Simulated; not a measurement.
CsPbBr3 in the cubic perovskite type, held in plane at the (001) lattices named and relaxed along the normal. Left out are strains over 5 % and unequal in-plane strains.

Levels used, each named beside its values: PBE (plane waves to 420 eV, PAW); r2SCAN (plane waves to 500 eV, PAW); PBE with spin-orbit coupling (plane waves to 420 eV, PAW); HSE06 (plane waves to 420 eV, PAW); HSE06 with spin-orbit coupling (plane waves to 420 eV, PAW). Geometries and values that name no level are of the first. Values not marked SOC have no spin–orbit coupling. HSE06 ran on meshes of its own (4×4×3, 3×3×3, 4×4×4, 3×3×4); its edges and gaps are taken over the mesh and over extra points off it, mostly where PBE has its edges.

```json
[
 {"in-plane lattice of": "CsSnBr3 -3 %", "in-plane strain (%)": "-4.780", "strain along the normal (%)": "1.65"},
 {"in-plane lattice of": "CsPbCl3", "in-plane strain (%)": "-4.450", "strain along the normal (%)": "1.52"},
 {"in-plane lattice of": "CsSnBr3 -2 %", "in-plane strain (%)": "-3.800", "strain along the normal (%)": "1.27"},
 {"in-plane lattice of": "CsPbCl3 +1 %", "in-plane strain (%)": "-3.490", "strain along the normal (%)": "1.16"},
 {"in-plane lattice of": "CsPbBr3 -3 %", "in-plane strain (%)": "-3.000", "strain along the normal (%)": "0.93"},
 {"in-plane lattice of": "CsPbBr3 -2 %", "in-plane strain (%)": "-2.000", "strain along the normal (%)": "0.61"},
 {"in-plane lattice of": "CsSnBr3", "in-plane strain (%)": "-1.830", "strain along the normal (%)": "0.56"},
 {"in-plane lattice of": "CsPbBr3 -1 %", "in-plane strain (%)": "-1.000", "strain along the normal (%)": "0.29"},
 {"in-plane lattice of": "CsSnBr3 +1 %", "in-plane strain (%)": "-0.8500", "strain along the normal (%)": "0.24"},
 {"in-plane lattice of": "CsSnBr3 +2 %", "in-plane strain (%)": "0.1300", "strain along the normal (%)": "-0.09"},
 {"in-plane lattice of": "CsSnBr3 +3 %", "in-plane strain (%)": "1.110", "strain along the normal (%)": "-0.37"},
 {"in-plane lattice of": "CsPbBr3 +2 %", "in-plane strain (%)": "2.000", "strain along the normal (%)": "withheld"},
 {"in-plane lattice of": "CsPbBr3 +3 %", "in-plane strain (%)": "3.000", "strain along the normal (%)": "-0.94"}
]
```

Question: Fit y = a + b x to the rows shown by least squares, with x the second column and y the third, and predict the withheld row.

Answer: The fit gives a = -0.014 and b = -0.334, with a root-mean-square miss of 0.043 on the rows shown. At x = 2.000 it predicts -0.68; the run gives -0.64, a miss of -0.04.
